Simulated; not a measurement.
Unnamed-code run on SrO (Pm-3m, 2 atoms in the cell): self-consistent single point

Computed with PBE (plane waves, PAW; the unnamed code).

The input file:

Unnamed-code input:
```yaml
# SrO
crystal:
  lattice:
    - [3.001689, 0.000000, 0.000000]
    - [0.000000, 3.001689, 0.000000]
    - [0.000000, 0.000000, 3.001689]
  atoms:
    - { symbol: Sr, position: [0.000000, 0.000000, 0.000000] }
    - { symbol: O, position: [0.500000, 0.500000, 0.500000] }
basis:
  ecutwfc: 30.9 Ry
kpoints:
  mp_grid:
    grid: [11, 11, 11]
hamiltonian:
  xc: pbe
  pseudopotentials:
    kind: paw
scf:
  occupations:
    method: methfessel_paxton
    width: 0.0037 Ry
output:
  forces: true
  eigenvalues: true
  stress: true
```

Output, abridged:

```
WARN dft: RAYON_NUM_THREADS=1 ignored (pool sized by the plan → 1); use --threads N
Pseudopotentials: kind: paw
Pseudopotential: Sr, paw, valence charge 10
Pseudopotential: O, paw, valence charge 6
Crystal: 2 atoms, lattice volume = 27.046 Å³
Basis set: ecut = 420.4159175005146 eV, 515 PW (Γ), exchange–correlation on 48×48×48 points (8 copies of the dense FFT grid, shifted against one another)
Bands: 12, of which v1, the nominal top of the filled ones, is band 8 counted from 1 (7 counted from 0)
Symmetry: 48 space group operations
Space group: Pm-3m (ITA 221), of the structure as read, at distance tolerance 3.0e-5 Å
k-points: 56 of 1331
Initial density: superposition of atomic densities (neutral atoms: chi_scale 0, normalization atom), corrected by the library's trained network
Initial wavefunctions: pseudopotential atomic-orbital guess
Eigensolver: davidson
Functional: x = pbe(κ = 0.804, μ = 0.2195149727645171), c = pbe(β = 0.06672455060314922)
SCF iter   1: F=—  HF=-4113.643956 eV  |F-HF|=—  |Δ(HF+E_count)|=         —  Δρ=1.94e-3  dr2=1.41e-3  ethr=1.77e-3  ⟨swp⟩=9.2  Hψ=5273  notcnv=0
all-band conjugate gradients solve this SCF's bands
preconditioner: auto → none
SCF iter   2: F=—  HF=-4113.645212 eV  |F-HF|=—  |Δ(HF+E_count)|=   1.26e-3  S|Δr|=    0.00e0  Δρ=7.10e-4  dr2=6.64e-5  ethr=8.82e-6  ⟨swp⟩=2.7  Hψ=1660  notcnv=0
SCF iter   3: F=—  HF=-4113.645235 eV  |F-HF|=—  |Δ(HF+E_count)|=   2.27e-5  S|Δr|=    0.00e0  Δρ=2.98e-4  dr2=1.10e-5  ethr=4.15e-7  ⟨swp⟩=2.3  Hψ=953  notcnv=0
SCF iter   4: F=—  HF=-4113.645252 eV  |F-HF|=—  |Δ(HF+E_count)|=   1.71e-5  S|Δr|=    0.00e0  Δρ=2.51e-5  dr2=1.00e-7  ethr=6.86e-8  ⟨swp⟩=2.4  Hψ=1095  notcnv=0
SCF iter   5: F=-4113.645252 eV  HF=-4113.645252 eV  |F-HF|=1.93e-9  |Δ(HF+E_count)|=   1.10e-7  S|Δr|=    0.00e0  Δρ=3.98e-6  dr2=1.95e-9  ethr=6.25e-10  ⟨swp⟩=6.1  Hψ=3432  notcnv=0
SCF 1 converged in 5 iterations: F = -4113.645252 eV  dr2 = 1.95e-9
SCF converged after 5 iterations
Stability not checked (fill_not_monotonic)
Free energy (F): -4113.645252 eV
Harris-Foulkes:  -4113.645252 eV  (|F-HF|=1.93e-9)
Internal energy: -4113.645252 eV  (E = F + TS)
E sigma→0 (E₀):  -4113.645252 eV
Fermi energy:    12.991309 eV
Step filling:    the computed levels leave a gap of 2.7606 eV = 54.8 smearing widths
--- Per-component energies (eV) ---
  E_band       = -11.446416
  E_kinetic    = 427.227465
  E_local      = -711.154669  (includes V_loc(G=0)·N_el)
  E_nonlocal   = 250.349492
  E_hartree    = 179.798270
  E_xc         = -250.912018
  E_vxc        = -261.339452  (∫ρ·V_xc dr)
  E_paw        = -2852.584303  (= ΣΔE_a)
  E_vpaw       = -76.128673  (= ΣTr[D̂ρ^β])
  E_aug_tail   = 0.002444  (compensation charges beyond the density's cutoff)
  E_ewald      = -1156.371933
  E_smearing   = -0.000000  (= −TS)
  E_closure    = 0.000000  (closes the sum)
  Σ components = -4113.645252   (vs F -4113.645252, Δ=0.00e0)
--- Forces (eV/Å), atoms counted from 1 ---
  atom   1  Sr    -0.00000000     0.00000000     0.00000000
  atom   2  O      0.00000000    -0.00000000    -0.00000000
  max |Σ_I F_I| component: 1.47e-29 eV/Å
--- Stress (GPa, compression-positive) ---
       15.232516      -0.000000       0.000000
        0.000000      15.232516       0.000000
        0.000000       0.000000      15.232516
  P = ⅓ Tr σ = 15.2325 GPa (152.325 kbar)
  The stress holds the Pulay correction. Without it, at fixed plane waves, as pw.x and ABINIT print it: P = 14.7743 GPa
--- Band table (eV; the first three rows and the last of 56) ---
  k-point 0: bands = ["-21.9969", "-4.2597", "-2.9443", "-2.9443", "-2.9443", "11.6108", "11.6108", "11.6108", "14.3714", "14.3714", "17.5171", "23.0454"]
  k-point 1: bands = ["-21.9723", "-4.5249", "-2.9224", "-2.9224", "-2.7976", "11.2336", "11.5548", "11.5548", "14.4530", "14.8430", "17.8994", "22.8785"]
  k-point 2: bands = ["-21.9056", "-5.0976", "-2.8629", "-2.8629", "-2.5233", "10.4210", "11.4000", "11.4000", "14.6848", "16.0439", "18.8614", "22.5058"]
  k-point 55: bands = ["-21.1346", "-4.3298", "-4.3048", "-4.3048", "-3.4799", "8.3372", "8.3372", "8.4724", "20.4515", "20.6876", "20.6876", "24.9078"]
```

The run converged in 5 iterations.

The starting cell was generated: these elements placed on a structure prototype, without a prior relaxation; it need not be a known phase or ordering of this composition. Its lattice was rescaled by a random factor within 2.5 % of one. With a pressure of about 15 GPa the cell is away from its equilibrium volume at this level. The unnamed code's pressure includes its estimate of the finite-basis (Pulay) stress.
